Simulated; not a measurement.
A zone-centre phonon calculation of Pb2SeS (R-3m, 4 atoms in the cell) with the program.

Computed with LDA (PW92), default PAW files made with PBE (plane waves).

```
Pb2SeS
1.0
    2.15479     1.24407     7.03660
   -2.15479     1.24407     7.03660
    0.00000    -2.48814     7.03660
Pb Se S
2 1 1
Direct
  0.75311   0.75311   0.75311
  0.24689   0.24689   0.24689
  0.00000   0.00000   0.00000
  0.50000   0.50000   0.50000
```

Reference input (self-consistent single point, DFT, LDA (PW92), plane waves, default PAW files made with PBE): basis.ecutwfc = 420 eV; kpoints.mp_grid.grid = 7 7 7; hamiltonian.xc = lda; hamiltonian.pseudopotentials = {kind: paw} (the program's default PAW files); scf.occupations.method = fermi_dirac; scf.occupations.width = 0.01 eV. This run's input differs from it in these lines:

Input:
```diff
@@ -11,3 +11,3 @@
 basis:
-  ecutwfc: 420.0
+  ecutwfc: 355.0
 kpoints:
@@ -18,7 +18,7 @@
 scf:
-  occupations: { method: fermi_dirac, width: 0.01 }
-output:
-  forces: true
-  eigenvalues: true
-  stress: true
+  occupations: { method: fixed }
+phonons:
+  method: dfpt
+  dielectric: true
+  rigid_motions: translations
```

Output (repeated stretches shortened):

```
SCF iter   1: F=—  HF=-29459.500096 eV  |F-HF|=—  |Δ(HF+E_count)|=         —  Δρ=4.85e-3  dr2=3.39e-2  ethr=1.77e-3  ⟨swp⟩=5.0  Hψ=10666  notcnv=0  defer=281
all-band conjugate gradients solve this SCF's bands
preconditioner: auto → Resta (q_TF=auto, 2.381 Å⁻¹)
SCF iter   2: F=—  HF=-29459.488464 eV  |F-HF|=—  |Δ(HF+E_count)|=   1.16e-2  Δρ=2.30e-3  dr2=4.50e-3  ethr=6.78e-5  ⟨swp⟩=2.0  Hψ=4158  notcnv=0  defer=293
   [... lines left out ...]
SCF iter   6: F=—  HF=-29459.486895 eV  |F-HF|=—  |Δ(HF+E_count)|=   1.02e-6  Δρ=1.66e-5  dr2=2.42e-7  ethr=1.34e-8  ⟨swp⟩=2.0  Hψ=5400  notcnv=0  defer=100
SCF iter   7: F=—  HF=-29459.486915 eV  |F-HF|=—  |Δ(HF+E_count)|=   2.04e-5  Δρ=4.27e-6  dr2=2.10e-8  ethr=4.85e-10  ⟨swp⟩=2.3  Hψ=4226  notcnv=0  defer=100
SCF iter   8: F=—  HF=-29459.486915 eV  |F-HF|=—  |Δ(HF+E_count)|=   6.61e-9  Δρ=9.61e-7  dr2=1.24e-9  ethr=4.19e-11  ⟨swp⟩=2.0  Hψ=5377  notcnv=0  defer=100
SCF iter   9: F=-29459.486915 eV  HF=-29459.486915 eV  |F-HF|=2.55e-11  |Δ(HF+E_count)|=  4.37e-10  Δρ=1.94e-7  dr2=4.84e-11  ethr=1.00e-12  ⟨swp⟩=9.8  Hψ=21542  notcnv=0
SCF 1 converged in 9 iterations: F = -29459.486915 eV  dr2 = 4.84e-11
DFPT response loops at Γ: preconditioner auto → Resta (q_TF=auto, 2.381 Å⁻¹)  ε∞=13.8 (no band partly filled) …
── the response to a field inside a basis, on 10×10×10 k-points: an SCF that follows is theirs, and a resumed run solves both again ──
Crystal: 4 atoms, lattice volume = 113.178 Å³
Bands: 26, of which v1, the nominal top of the filled ones, is band 25 counted from 1 (24 counted from 0)
k-points: 110
Initial density: handed on by an earlier stage of this run
Initial wavefunctions: pseudopotential atomic-orbital guess (no wavefunctions were taken with the density)
Eigensolver: Dense (110 Hₖ)
   [... lines left out ...]
WARN: field response: ε∞ stands inside a basis, on 10×10×10 points …
Free energy (F): -29459.486915 eV
Fermi energy:    7.848884 eV
   [... lines left out ...]
         45.56      2             0.0000
   [... 5 lines left out ...]
  optical modes at Γ + LO–TO along q̂ = [0.0000, 0.0000, 1.0000]:
      ω (cm⁻¹)  modes    IR ((D/Å)²/amu)
        -30.21      2            48.8566
         45.56      2             0.0000
         95.75      1             0.0000
        130.20      1            13.1428
        143.49      2             7.2815
        192.92      1            14.0781
```

The ground state converged in 9 iterations; with the second SCF, for the field response, the run took 13. 

Summary of the result:
| Property | Result |
|---|---|
| Free energy E − TS (on the zero of these files) | -29459.4869 eV |
| Top of the valence band (on the code's own zero) | 7.85 eV |
| Gap on the k-point mesh | 0.31 eV |
| Zone-centre frequencies (cm⁻¹; negative means imaginary) | -38, -30, -30, 0, 0, 0, 46, 46, 96, 143, 143, 174 |
| ε∞ on 10×10×10 k-points, which may be far from converged in small-gap cells (xx, yy, zz) | 20.3, 20.3, 20.3 |
| Born charges at this mesh (mean of the diagonal, e) | Pb 4.68, Pb 4.68, Se -4.49, S -4.86 |

The starting cell comes from a database of computed structures (which also holds hypothetical and non-ambient phases and stackings), without a prior relaxation at this level. LDA finds it stretched (a pressure of about -4 GPa in the reference run), which tends to soften the polar modes. The imaginary frequencies are those of this stretched cell; whether they remain in the relaxed crystal was not tested. Its lattice was rescaled by up to half a per cent. Spin-orbit coupling is off. The cutoff lies below the one recommended for these files. The frequencies listed for the zone centre hold no LO-TO term.

Cost on one core of a shared machine: roughly 6 min.
